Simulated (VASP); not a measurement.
W: energy against strain

W (bcc, Im-3m, 15.735 Å³/atom at rest, cube axes along x, y and z) under a strain ε along a cube axis (axis z), the other axes held. PBEsol in VASP (plane waves, PAW), 480 eV, 20×20×20 Γ-centred mesh, Methfessel-Paxton smearing 0.10 eV; the cell holds one atom, so no ions are relaxed.

Here s stands for strain and y for E less E0.

```
strain (%)  E less E0 (meV/atom)
----------  --------------------
-3.00                          ?
-1.50                       6.37
-1.00                       2.74
-0.50                       0.63
0.00                        0.00
0.50                        0.79
1.00                        2.96
1.50                        6.46
```

Fit y of the 7 rows that show it with a parabola. Least squares gives y = -0.002 + 0.0621·s + 2.8519·s². Residuals (row less fit): 0.048, -0.048, -0.050, 0.002, 0.048, 0.048, -0.048; standard error 0.059 (degrees of freedom: 4). Twice the quadratic coefficient over the volume, 2 × 2.8519 meV × 10⁴ × 0.1602 / 15.735 Å³, is the elastic constant C11 = 581 ± 5 GPa.

### Question
Predict the withheld y at s = -3.00 from the fit, and compare with the calculation.

### Answer
y = -0.002 + 0.0621 × (-3.0) + 2.8519 × (-3.0)² = 25.479 meV/atom. The calculation gives 26.67 meV/atom, 1.191 meV/atom above the prediction (4.5 % of the range of y in the table). The row lies outside the fitted rows, so this is an extrapolation. From the scatter of the fitted rows alone, a prediction at this place has a standard error of 0.226 meV/atom, so the miss is 5.3 times that.

One order more, fitted to all 13 runs of the series, follows each within 0.04, so the miss is the next term of a smooth law. In a metal these values are sensitive to mesh and smearing; energies are taken to zero smearing, stresses follow the free energy. Rows are the converged runs of the series near zero and its far end; series whose fitted rows scatter by over a few per cent of the range, as at a crossing or softening among them, aren't shown in this form. Most that stay on the fit to the last digits aren't either.
